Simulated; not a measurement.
## Cubic perovskite BaZrO₃: how far can PBE be trusted?

Programs: an electronic-structure code.

Task: For which of these properties of cubic perovskite BaZrO₃ does PBE miss the measurement, in which direction and by how much: lattice constant a, bulk modulus, band gap, formation enthalpy?

Result: PBE is well off the measurement for the lattice constant a (+0.86 %); bulk modulus (-21 %, against an uncertain reference); band gap (-2.09 eV, at least halved by HSE06); formation enthalpy (+0.407 eV/atom, at least halved by LDA).

```csv
property,PBE,LDA,PBEsol,HSE06,reference,PBE less reference
equilibrium lattice constant a (Å),4.227,4.147,4.181,4.192,4.191*,+0.86 %
bulk modulus (GPa),150,175,163,165,189*,-21 %
cohesive energy (eV/atom),6.77,7.87,7.20,–,–,–
"band gap (eV), at the measured cell, all with SOC",3.21 (indirect),3.10,3.13,4.69,5.3* (4.86–5.30),-2.09 eV
electronic dielectric constant ε∞,4.87,4.91,4.93,–,–,–
elastic constant C11 (GPa),291,351,323,321,–,–
elastic constant C44 (GPa),83.5,88.0,85.4,92.9,–,–
Voigt–Reuss–Hill shear modulus (GPa),91.8,103,98.0,102,–,–
enthalpy of formation (eV/atom),-3.282,-3.657,-3.379,-3.420,-3.689*,+0.407 eV/atom
"direct gap at Γ (eV), at the measured cell, all with SOC",3.37,3.26,3.28,4.91,–,–
```

Where no measured value is used, PBE differs from PBEsol by -0.43 eV/atom in the cohesive energy; from PBEsol by -1.2 % in the high-frequency dielectric constant; from HSE06 by -9.3 % in the elastic constant C11; from HSE06 by -10.1 % in the elastic constant C44; from HSE06 by -10.0 % in the Voigt–Reuss–Hill shear modulus; from HSE06 by -1.54 eV in the direct gap at Γ.

A star marks values at room or unstated temperature without corrections; heat and zero-point motion as a rule enlarge cells and lower moduli and gaps.

Called well off beyond 1.10 eV for the band gap, 0.150 eV/atom for the formation enthalpy (bounds picked here from the quality of each reference); against an uncorrected reference the lattice constant a is called beyond 0.5 % where a correction would as a rule widen the miss, else beyond 3 %; against an uncorrected reference the bulk modulus is called beyond 10 % where a correction would as a rule widen the miss, else beyond 20 %.

Brackets give the range of the sources taken for a reference, where it is wide.

Free atoms are spin-polarised, in the lowest state found; at levels without +SOC their spin–orbit coupling is left out.

Spin–orbit coupling is included in the two gap rows and left out of all other rows.

Differences are worked out from the printed values.

The references are measured values: lattice constant a temperature unstated, bulk modulus temperature unstated, band gap temperature unstated, formation enthalpy room temperature. Measured bulk moduli of BaZrO₃ scatter widely, and the one used here lies above even LDA, which as a rule gives too stiff solids; so PBE's miss in the bulk modulus may be largely the reference's.

Unless a row names a cell, each level is at its own relaxed cell.

Density-functional gaps are differences of (generalised) Kohn–Sham levels.

Caveats: HSE06's formation enthalpy rests on the metals Ba and Zr, where exact exchange is sensitive to the k mesh and can open a false gap; BaZrO₃ itself is an insulator. The program's density-functional and Hartree–Fock values are scalar-relativistic unless marked +SOC, with PAW data made under PBE.

References as tabulated in Evaestov et al. (2010), arXiv:1010.1170; Sepliarsky et al. (2023), arXiv:2212.03924; Lindman et al. (2015), arXiv:1503.06612; Friedrich et al. (2018), arXiv:1811.08952.
